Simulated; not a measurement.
PBE against r2SCAN: Y, tensor shear ε_xy = −0.82 %

Take Y in the hcp (Mg type) structure (space group P6_3/mmc, No. 194; a = 3.652 Å, c = 5.703 Å; relaxed with 0.1 eV smearing) as the base. Axes: x lies along a and z along c of the hexagonal cell.

(Cell as relaxed with PBE.)

Levels (PAW, earlier PAW set): PBE (420 eV, no SOC); r2SCAN (500 eV, scalar-relativistic without spin-orbit coupling).

Each level relaxes its own structure.

```tsv
base	PBE	r2SCAN
volume per atom	32.94 Å³	33.57 Å³
lattice parameter a	3.652 Å	3.681 Å
band gap	zero	zero
```

Perturbation: tensor shear ε_xy = −0.82 % (engineering shear γ = -0.0164); the atoms relax in the strained cell.

| quantity | PBE | r2SCAN |
|---|---|---|
| shortest interatomic distance | 3.544 Å | [?] |
| largest internal atomic displacement | 0.012 Å | [?] |
| pressure (mean of the normal stresses, compression positive) | 0.0 GPa | [?] |
| energy relative to the base (free energy F) | +0.7 meV/atom | [?] |

Q: What does r2SCAN give?

A: 
- shortest interatomic distance, r2SCAN: 3.559 Å
- largest internal atomic displacement, r2SCAN: 0.014 Å
- pressure (mean of the normal stresses, compression positive), r2SCAN: 0.0 GPa
- energy relative to the base (free energy F), r2SCAN: +0.6 meV/atom

PBE's shortest interatomic distance lies 0.015 Å below r2SCAN's (0.4 %); the two agree on the pressure. Neither level is exact; r2SCAN is the comparison here, not a measurement.

Stability against distortions was not tested. The final runs are not spin-polarised.
